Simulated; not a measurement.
zinc blende AlAs, (110) cell, on its own PBE lattice.

```yaml
crystal:
  lattice:
    - [4.05122, 0.00000, 0.00000]
    - [0.00000, 5.72716, 0.00000]
    - [0.00000, 0.00000, 4.05122]
  atoms:
    - { symbol: Al, position: [0.00000, 0.00000, 0.00000] }
    - { symbol: As, position: [0.50000, 0.25000, 0.00000] }
    - { symbol: Al, position: [0.50000, 0.50000, 0.50000] }
    - { symbol: As, position: [0.00000, 0.75000, 0.50000] }
```

Methods: PBE (plane waves to 420 eV, PAW); PBE with spin-orbit coupling (plane waves to 420 eV, PAW); HSE06 (plane waves to 420 eV, PAW); HSE06 with spin-orbit coupling (plane waves to 420 eV, PAW). Geometries and values that name no level are of the first. Values not marked SOC have no spin–orbit coupling; PBE gaps are too small against experiment. Its k-point mesh 8×6×8, Fermi–Dirac width 0.01 eV. HSE06 ran on meshes of its own (5×4×5, 4×3×4); its edges and gaps are taken over the mesh and over extra points off it, mostly where PBE has its edges.

All levels ran on one geometry.

| level | mesh | gap (eV) | valence edge over the mean potential (eV) | conduction edge (eV) |
|---|---|---|---|---|
| PBE | 8×6×8 | 1.50 | 1.05 | 2.55 |
| HSE06 | 5×4×5 | ___ | ___ | ___ |
| PBE+SOC | 8×6×8 | 1.41 | 1.15 | 2.55 |
| HSE06+SOC | 4×3×4 | ___ | ___ | ___ |

Problem. Fill in the missing entries.

Solution. 
- HSE06, gap (eV): 2.13
- HSE06, valence edge over the mean potential (eV): 0.61
- HSE06, conduction edge (eV): 2.74
- HSE06+SOC, gap (eV): 2.03
- HSE06+SOC, valence edge over the mean potential (eV): 0.72
- HSE06+SOC, conduction edge (eV): 2.75

Problem. How far does the split-off band lie under the valence top at Γ?

Solution. 0.30 eV (PBE+SOC), 0.32 eV (HSE06+SOC).
